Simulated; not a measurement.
How the bulk modulus B0 of ZrS3 (P2₁/m, No. 11, 8 atoms in the cell; start mp-9921) moves with the method

No measured value is used here.

**Question.** Put these levels in order of the bulk modulus B0 that they give for ZrS3 (P2₁/m, No. 11, 8 atoms in the cell; start mp-9921), smallest first: LDA, PBEsol, r²SCAN.

**Answer.** PBEsol (21.1 GPa), r²SCAN (23.4 GPa), LDA (39.9 GPa)

Unless a cell is named, each level is at its own relaxed cell (LDA 19.61, PBEsol 20.63, r²SCAN 21.68 Å³/atom).

PBEsol, r²SCAN, LDA: the bulk modulus is −V dP/dV from two relaxed cells at ±2 % in volume. PBEsol, r²SCAN, LDA: the relaxation could not lower the start's symmetry, so the cell can be a saddle point above a distorted one. Each level is taken at its own relaxed cell. Cutoffs differ between the levels. The program's density-functional and Hartree–Fock values are scalar-relativistic unless marked +SOC, with PAW data made under PBE.

A start named mp-… is a Materials Project structure, which need not be a measured phase.
